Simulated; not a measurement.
The parent structure is InP in the zinc blende structure (space group F-43m, No. 216; a = 5.907 Å). Axes: x, y, z lie along the cube axes.

Structures relaxed with r2SCAN (plane waves to 500 eV, PAW, no spin-orbit coupling).

Base:

Simulated powder pattern, Mo Kα, λ = 0.71073 Å (kinematic, ideal powder, no thermal factors, no anomalous dispersion; the 14 strongest lines at most, above 2 %, up to 2θ = 40°):

| 2θ (°) | I/Imax (%) | hkl |
|---|---|---|
| 11.96 | 100 | (111) |
| 13.82 | 26 | (200) |
| 19.59 | 61 | (220) |
| 23.02 | 52 | (311) |
| 24.06 | 8.0 | (222) |
| 27.85 | 11 | (400) |
| 30.41 | 22 | (331) |
| 31.21 | 11 | (420) |
| 34.28 | 22 | (422) |
| 36.43 | 16 | (511) |
| 39.79 | 6.7 | (440) |

One thing is altered: biaxial strain +2.50 %, plane normal [111], relaxed out of plane (Cartesian); in-plane vectors clamped, the third vector and the atoms free.

Task: How do the reflections move or split?

Result: 
Simulated powder pattern, Mo Kα, λ = 0.71073 Å (kinematic, ideal powder, no thermal factors, no anomalous dispersion; the 14 strongest lines at most, above 2 %, up to 2θ = 40°):

```csv
2θ (°),I/Imax (%),hkl
11.72,100,(1 -1 1)
12.13,32,(111)
13.66,35,(200)
19.11,42,(2 -2 0)
19.62,39,(220)
22.48,18,(3 -1 -1)
22.70,36,(3 -1 1)
23.13,16,(311)
23.57,8.2,(2 -2 2)
27.53,14,(400)
29.67,15,(3 -3 1)
33.42,7.7,(4 -2 -2)
33.73,15,(4 -2 2)
35.68,8.7,(3 -3 3)
```

The indices refer to the base's conventional cell; one index is shown for lines that coincide. The space group is now R3m (No. 160).

No phonon test of stability was made.

The program is an electronic-structure code.
